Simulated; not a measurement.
The program is run on a (001) slab of MgH2 (cut from a parent of space group no. 136; 18 atoms in the cell), and the run fails. The aim is a self-consistent single point with DFT, PBE, plane waves, PAW files.

Cell that was meant: a = 4.5309 Å, b = 4.5309 Å, c = 17.4813 Å, α = 90.00°, β = 90.00°, γ = 90.00°.

Part of the input:

Input:
```yaml
  pseudopotentials:
    paw: { folder: ./paw }
    kind: paw
  hubbard:
    sites:
      - { species: Ti, l: d, u_eff: 4.0 }
    projectors: ortho-atomic
scf:
  occupations:
    method: gaussian
```

Log, with long lists cut:

```
Error: inconsistent input (hamiltonian.hubbard.sites[].species, crystal.atoms): hamiltonian.hubbard: Ti is not a species of this cell
```

Question: Read the log: what does the program object to, and what is the fix?

Answer: The fault is a Hubbard U for an element that is not in the cell. The entry refers to no atom of the structure. To fix it, remove the entry. The program stopped before any SCF iteration.

The sound input it was made from differs as follows (other fixes are possible):
```diff
-  hubbard:
-    sites:
-      - { species: Ti, l: d, u_eff: 4.0 }
-    projectors: ortho-atomic
```

With that input, the run converged in 8 iterations: free energy E − TS (on the zero of these files) -11734.1704 eV; top of the valence band (on the code's own zero) -1.24 eV; gap on the k-point mesh 2.88 eV; pressure averaged over the cell with its vacuum -0.98 GPa; largest force (vector length) 1.191 eV/Å (DFT, PBE, plane waves, PAW files).

On the sound input: the starting cell comes from a database of computed structures (which also holds hypothetical and non-ambient phases and stackings), without a prior relaxation at this level. The slab is cut from that crystal, and its faces are unrelaxed. Its lattice was rescaled in the plane by a random factor within 2.5 % of one. Forces in this geometry exceed 1 eV/Å.
